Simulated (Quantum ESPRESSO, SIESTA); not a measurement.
**Equation of state of diamond-structure C (space group 227): energy against volume (SIESTA, PBE)**

```
C
1.0
    0.00000     1.75179     1.75179
    1.75179     0.00000     1.75179
    1.75179     1.75179     0.00000
C
2
Direct
  0.50000   0.50000   0.50000
  0.75000   0.75000   0.75000
```

Method of the run: GGA PBE, numerical atomic orbitals DZP, PseudoDojo PBE standard norm-conserving potentials (rewritten from UPF to PSML) in SIESTA. Settings: XC.functional = GGA; XC.authors = PBE; potentials = PseudoDojo PBE standard; PAO.BasisSize = DZP; PAO.EnergyShift = 0.01 Ry; MeshCutoff = 390 Ry; kgrid.MonkhorstPack = 16 16 16; OccupationFunction = FD; ElectronicTemperature = 10 meV; MaxSCFIterations = 150; SCF.Mixer.Method = Pulay; SCF.Mixer.Weight = 0.2; SCF.Mixer.History = 8; SCF.DM.Tolerance = 1.0E-05. The cell above is the first row's. The rows scale it uniformly. In all rows fractional positions and the k mesh are held. E is the free energy at the stated smearing, counted from the lowest row.

```csv
V (Å^3/atom),E (meV/atom)
5.376,44.22
5.493,21.93
5.610,7.55
5.726,0.49
5.843,0.00
5.960,5.65
6.077,16.72
6.194,32.85
6.311,?
```

Fit E against V with the third-order Birch-Murnaghan form, a cubic in V^(-2/3), and predict the withheld value at V = 6.311.

With u = V^(-2/3) - 0.311, the rows have u = 0.014857, 0.010213, 0.005732, 0.001439, -0.002746, -0.006793, -0.010710, -0.014504. Least squares gives E = -0.365 + 351.30·u + 180316·u² - 127832·u³. Residuals (row less fit): -0.016, 0.035, 0.001, -0.024, -0.033, 0.041, 0.007, -0.012; standard error 0.035 (degrees of freedom: 4). Its minimum lies at u = -0.000973, so V0 = (0.310027)^(-3/2) = 5.793. There d²E/du² = 361400 and d³E/du³ = -767000, so B0 = (4/9) × 5.793^(-7/3) × 361400 × 0.160218 = 427 GPa (the last factor turns the table's units into GPa), and B0' = 4 + (2/3) × 0.310027 × (-767000)/361400 = 3.6. The program's pressures in the fitted runs (not shown) pass through zero at V = 5.79, 0.00 % from this V0. At the withheld row, u = -0.018180, so E = -0.365 + 351.30 × (-0.018180) + 180316 × (-0.018180)² - 127832 × (-0.018180)³ = 53.613 meV/atom. The calculation gives 53.46 meV/atom, 0.153 meV/atom below the prediction (0.3 % of the range of E in the table). The row lies outside the fitted rows, so this is an extrapolation. From the scatter of the fitted rows alone, a prediction at this place has a standard error of 0.086 meV/atom, so the miss is 1.8 times that.

Carrying the step between the two nearest rows on in a straight line would have given 48.98, off by 4.48; series whose last step already gives the withheld value aren't shown. The scan was laid around a cell of about the measured size, scaled by a guess for this functional. The runs keep the symmetry of the cell, so they don't test it for distortions. A plane-wave scan with the same functional (Quantum ESPRESSO, GBRV) gives V0 = 5.70 Å^3/atom and B0 = 432 GPa; a Birch-Murnaghan fit to all rows here lies 1.7 % from it in V0 and -1 % in B0; the two differ in basis, and may differ in potentials and mesh. Values carry the incompleteness of an atom-centred basis. Cutoffs and mesh are single choices, not tested for convergence of this quantity. Series with a scatter that would blur these digits, or in which a gap closes, are not shown. Nor are scans whose minimum lies at an end fitted in this form.
